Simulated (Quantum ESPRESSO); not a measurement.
A self-consistent single point of CaAs2Ru2 (I4/mmm, 5 atoms in the cell) with Quantum ESPRESSO.

Method of the run: LDA (PZ), GBRV 1.5 ultrasoft (LDA) pseudopotentials (plane waves; Quantum ESPRESSO).

```
Ca(AsRu)2
1.0
    2.10539    -2.10539     5.24089
    2.10539     2.10539     5.24089
   -2.10539    -2.10539     5.24089
Ca As Ru
1 2 2
Cartesian
  0.00000   0.00000   0.00000
  0.00000   0.00000   3.83570
  0.00000   0.00000   6.64607
  0.00000   2.10539   2.62044
 -2.10539   0.00000   2.62044
```

Reference input (self-consistent single point, DFT, PBEsol, plane waves, GBRV 1.5 ultrasoft (PBESOL) pseudopotentials): ecutwfc = 40 Ry; ecutrho = 320 Ry; occupations = smearing; smearing = fermi-dirac; degauss = 0.0073499 Ry; potentials = {Ca: ca_pbesol_v1.uspp.F.UPF, As: as_pbesol_v1.uspp.F.UPF, Ru: ru_pbesol_v1.2.uspp.F.UPF}; K_POINTS = automatic 6 6 6 0 0 0; conv_thr = 1e-10 Ry. This run's input differs from it in these lines:

```diff
@@ -24,5 +24,5 @@
 ATOMIC_SPECIES
-Ca    40.0780  ca_pbesol_v1.uspp.F.UPF
-As    74.9216  as_pbesol_v1.uspp.F.UPF
-Ru   101.0700  ru_pbesol_v1.2.uspp.F.UPF
+Ca    40.0780  ca_lda_v1.uspp.F.UPF
+As    74.9216  as_lda_v1.uspp.F.UPF
+Ru   101.0700  ru_lda_v1.2.uspp.F.UPF
 ATOMIC_POSITIONS crystal
```

The program printed (abridged):

```
     Self-consistent Calculation

     iteration #  1     ecut=    40.00 Ry     beta= 0.70

---- Real-time Memory Report at c_bands before calling an iterative solver
           252 MiB given to the printing process from OS
            96 MiB allocation reported by mallinfo(arena+hblkhd)
------------------

     negative rho (up, down):  1.372E-01 0.000E+00

     total energy              =    -542.99649667 Ry
     estimated scf accuracy    <       1.38640907 Ry

     iteration #  2     ecut=    40.00 Ry     beta= 0.70

---- Real-time Memory Report at c_bands before calling an iterative solver
   [... lines left out ...]
           311 MiB given to the printing process from OS
           126 MiB allocation reported by mallinfo(arena+hblkhd)
------------------

     negative rho (up, down):  1.369E-01 0.000E+00

     total energy              =    -543.62999242 Ry
     estimated scf accuracy    <          1.7E-10 Ry

     iteration # 12     ecut=    40.00 Ry     beta= 0.70

---- Real-time Memory Report at c_bands before calling an iterative solver
           311 MiB given to the printing process from OS
           126 MiB allocation reported by mallinfo(arena+hblkhd)
------------------

     negative rho (up, down):  1.369E-01 0.000E+00
     End of self-consistent calculation

     the Fermi energy is    12.7421 ev

!    total energy              =    -543.62999242 Ry
     estimated scf accuracy    <          5.3E-12 Ry
     smearing contrib. (-TS)   =      -0.00406026 Ry
     internal energy E=F+TS    =    -543.62593216 Ry

     convergence has been achieved in  12 iterations

     negative rho (up, down):  1.369E-01 0.000E+00

     Forces acting on atoms (cartesian axes, Ry/au):

     atom    1 type  1   force =     0.00000000    0.00000000   -0.00000000
     atom    2 type  2   force =    -0.00000000    0.00000000   -0.01127070
     atom    3 type  2   force =     0.00000000    0.00000000    0.01127070
     atom    4 type  3   force =     0.00000000   -0.00000000   -0.00000000
     atom    5 type  3   force =     0.00000000    0.00000000    0.00000000

     Total force =     0.015939     Total SCF correction =     0.000001

     negative rho (up, down):  1.369E-01 0.000E+00
          total   stress  (Ry/bohr**3)                   (kbar)     P=      -76.32
  -0.00054341   0.00000000  -0.00000000          -79.94        0.00       -0.00
   0.00000000  -0.00054341  -0.00000000            0.00      -79.94       -0.00
  -0.00000000   0.00000000  -0.00046958           -0.00        0.00      -69.08

   JOB DONE.
```

The run converged in 12 iterations. Against the reference run the pressure goes from -4.58 to -7.63 GPa and the largest force goes from 0.102 to 0.290 eV/Å.

The starting cell comes from a database of computed structures (which also holds hypothetical and non-ambient phases and stackings), without a prior relaxation at this level. Its lattice was rescaled by a random factor within 2.5 % of one. Spin polarisation is off. With a pressure of about -8 GPa the cell is away from its equilibrium volume at this level.

Cost on one core of a shared machine: roughly 2 min.
